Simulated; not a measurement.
## C: band gap against strain

C (diamond, Fd-3m, 5.695 Å³/atom at rest, cube axes along x, y and z) under a strain ε along a cube axis (axis z), the other axes held. PBE in a plane-wave DFT program (PAW, default set), 420 eV, 16×16×16 Γ-centred mesh, Fermi-Dirac smearing 0.05 eV; ions are relaxed within the symmetry of each cell. Gaps are the smallest over the k-mesh and a band path, without spin-orbit coupling; in all rows the valence edge lies at Γ and the conduction edge at about 1.3 Å⁻¹ from Γ.

Here s stands for strain and Eg for gap.

```csv
strain (%),gap (eV)
0.00,4.13
0.50,4.06
1.00,3.98
1.50,3.91
3.00,?
```

The 4 complete rows are fitted with a straight line, Eg against s. Means: s 0.75000, Eg 4.020. About the means, the sum of products is -0.18500 and the sum of squares of s is 1.2500; the slope is their ratio. Least squares gives Eg = 4.131 - 0.1480·s. Residuals (row less fit): -0.001, 0.003, -0.003, 0.001; standard error 0.003 (degrees of freedom: 2). Over these rows the gap moves by -15 ± 0.3 eV per unit strain.

Task: Estimate the missing Eg (s = 3.00); what did the run itself give?

Result: Eg = 4.131 - 0.1480 × 3.0 = 3.687 eV. The calculation gives 3.70 eV, 0.013 eV above the prediction (3.0 % of the range of Eg in the table). The row lies outside the fitted rows, so this is an extrapolation. The fitted rows scatter only by rounding.

Rows are the converged runs of the series near zero and its far end; series whose fitted rows scatter by over a few per cent of the range, as at a crossing or softening among them, aren't shown in this form. Most that stay on the fit to the last digits aren't either.
